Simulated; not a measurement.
## Band offsets of CdTe against ZnTe

Offsets in eV, CdTe less ZnTe, by the potential line-up in superlattices of n layers of ZnTe and m of CdTe; cells without a usable line-up are left out; lattices are PBE's; HSE06 edges stand on the PBE line-up; where a layer carries a field, the mean of both interfaces. Materials are held in the type named, stable or not.

Levels used, each named beside its values: PBE (plane waves to 420 eV, PAW); HSE06 (plane waves to 420 eV, PAW). Geometries and values that name no level are of the first. No spin–orbit coupling; with elements this heavy it can move edges by tenths of an eV. HSE06 ran on meshes of its own (5×5×3); its edges and gaps are taken over the mesh and over extra points off it, mostly where PBE has its edges.

```
type and plane         in-plane lattice  n/m  interfaces  ΔEv PBE  ΔEc PBE  ΔEv HSE06  ΔEc HSE06
---------------------  ----------------  ---  ----------  -------  -------  ---------  ---------
(1) zinc blende (001)         CdTe -1 %  6/6       plain    -0.18    -0.17          –          –
(2) zinc blende (001)         CdTe -3 %  6/6       plain    -0.08    -0.26          –          –
(3) zinc blende (001)         CdTe +2 %  6/6       plain    -0.19    -0.07          –          –
(4) zinc blende (001)         CdTe +3 %  6/6       plain    -0.18    -0.05          –          –
(5) zinc blende (001)              CdTe  6/6       plain    -0.22    -0.13          –          –
(6) zinc blende (001)              ZnTe  6/6       plain    +0.18    -0.44      +0.21      -0.55
(7) zinc blende (110)              CdTe  7/7       plain    -0.26    +0.05          –          –
(8) zinc blende (111)              CdTe  4/5       plain    -0.01    -0.04          –          –
```
